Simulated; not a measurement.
Consider the formation energy of K3Ag (Fm-3m) from the elements. Reaction: Ag (fcc) + 3 K (bcc) → K3Ag (Fm-3m). The sign is products less reactants. The value is per atom of the solid.

K3Ag (Fm-3m), 4 atoms in the cell, strained: lattice held at the given values; this is a structure built by hand that this text hasn't matched to a measured one, k-point mesh 9×9×9 on the run's own vectors.
```
AgK3
1.0
    6.56420     0.00000     0.00000
    3.28210     5.68476     0.00000
    3.28210     1.89492     5.35965
K Ag
3 1
Direct
  0.75000   0.75000   0.75000
  0.25000   0.25000   0.25000
  0.50000   0.50000   0.50000
  0.00000   0.00000   0.00000
```

Ag (fcc, Fm-3m), 1 atom in the cell, k-point mesh 26×26×26 on the run's own vectors. Conventional cell: a = b = c = 4.148 Å, α = β = γ = 90.00°.

K (bcc, Im-3m), 1 atom in the cell, k-point mesh 16×16×16 on the run's own vectors. Conventional cell: a = b = c = 5.2793 Å, α = β = γ = 90.00°.

Computed with an electronic-structure code (plane waves, PAW), the program's default PAW set, cutoff 420 eV. The structures are at rest with PBE, within the held lattices. Neutral cells; Fermi-Dirac smearing of at most 0.10 eV in the solids, energies taken to zero width. A dispersion term (D3(BJ), or D4 for r2SCAN) was computed beside these levels and is taken off wherever the name lacks it. Nuclei at rest; no vibrational terms.

Q: Estimate the value that PBE returns for this input.

A: 0.11 eV/atom, for Ag (fcc) + 3 K (bcc) → K3Ag (Fm-3m).

The program is a quantum-chemistry and plane-wave code.
